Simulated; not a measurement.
# Short convergence ladders for FeSi (R3, 8 atoms in the cell)

```
FeSi
1.0
    4.46755     0.00000     0.00000
    0.00000     4.46755     0.00000
    0.00000     0.00000     4.46755
Fe Si
4 4
Direct
  0.86300   0.63700   0.36300
  0.36300   0.86300   0.63700
  0.14346   0.14346   0.14346
  0.63700   0.36300   0.86300
  0.15700   0.34300   0.65700
  0.65700   0.15700   0.34300
  0.84300   0.84300   0.84300
  0.34300   0.65700   0.15700
```

Base method: PBE (plane waves, PAW).

Base settings: basis.ecutwfc = 420 eV; kpoints.mp_grid.grid = 4 4 4; hamiltonian.xc = pbe; hamiltonian.pseudopotentials = {kind: paw} (the program's default PAW files); scf.occupations.method = fermi_dirac; scf.occupations.width = 0.05 eV.

The count of work is k-points × plane waves × bands × iterations; it is no time. 

**The cutoff for other potential files**

Level: DFT, PBE, plane waves, harder PAW files (source: dft).

In this ladder: hamiltonian.pseudopotentials = {kind: paw, source: dft}.

The second cell is the first with its lattice scaled by 0.98.

The mesh stays at the base's, so the ladder's end is converged at best in this setting alone.

The first pressure column holds the program's estimate of the finite-basis (Pulay) stress, which hides part of the cutoff error; the other is without it.

Only quantities that move along the ladder and can be compared are tabulated.

| basis.ecutwfc | free energy less the last step's (meV/atom) | energy of the compressed cell less the first (meV/atom) | pressure (GPa) | pressure without the Pulay estimate (GPa) | largest difference of a force vector from the last step's (eV/Å) | count of work / last |
|---|---|---|---|---|---|---|
| 380 eV | 2963.64 | 14.60 | -3.78 | -185.00 | 0.418 | 0.11 |
| 465 eV | 710.40 | 6.81 | -7.18 | -58.98 | 0.050 | 0.14 |
| 590 eV | 76.26 | 14.78 | -3.52 | -12.11 | 0.007 | 0.21 |
| 715 eV | 5.09 | 14.84 | -3.48 | -4.32 | 0.003 | 0.28 |
| 845 eV | 0.14 | 14.91 | -3.44 | -3.47 | 0.000 | 0.35 |
| 1015 eV | 0.03 | 14.91 | -3.44 | -3.44 | 0.000 | 0.47 |
| 1265 eV | 0.01 | 14.91 | -3.44 | -3.44 | 0.000 | 0.65 |
| 1690 eV | 0.00 | 14.90 | -3.44 | -3.44 | 0.000 | 1.0 |

Coarsest basis.ecutwfc that holds the pressure without the Pulay estimate within 1 GPa of the last step, with all finer ones: 715 eV, at 0.28 of the last step's count of work; the step before is off by 8.7 GPa.

Coarsest basis.ecutwfc that holds the energy of the compressed cell less the first within 0.5 meV/atom of the last step, with all finer ones: 590 eV, at 0.21 of the last step's count of work; the step before is off by 8.1 meV/atom.

Coarsest basis.ecutwfc that holds the free energy within 1 meV/atom of the last step, with all finer ones: 845 eV, at 0.35 of the last step's count of work; the step before is off by 5.1 meV/atom.

The energy difference between the two cells stays within 1 meV/atom of the last step's from 590 eV on, the total only from 845 eV on: much of the error is common to both cells and cancels.

At the lowest cutoff the pressure without the Pulay estimate lies 182 GPa under the last step's, the usual sign of Pulay stress in an incomplete plane-wave basis.

**The density cutoff**

The mesh stays at the base's, so the ladder's end is converged at best in this setting alone.

Only quantities that move along the ladder and can be compared are tabulated.

```csv
basis.ecutrho_ratio,pressure (GPa)
2,-3.42
3,-3.50
4,-3.50
5,-3.50
6,-3.50
8,-3.50
10,-3.50
12,-3.50
16,-3.50
```

Coarsest basis.ecutrho_ratio that holds the pressure within 0.05 GPa of the last step, with all finer ones: 3; the step before is off by 0.08 GPa.

On the base run: the starting cell has typed, rounded lattice constants, without a prior relaxation at this level. Its lattice was rescaled by up to half a per cent. One atom was moved a little off its site on purpose. Spin polarisation is off. In the base run, with a pressure of about -4 GPa the cell is away from its equilibrium volume at this level.

Keys are those of the program.
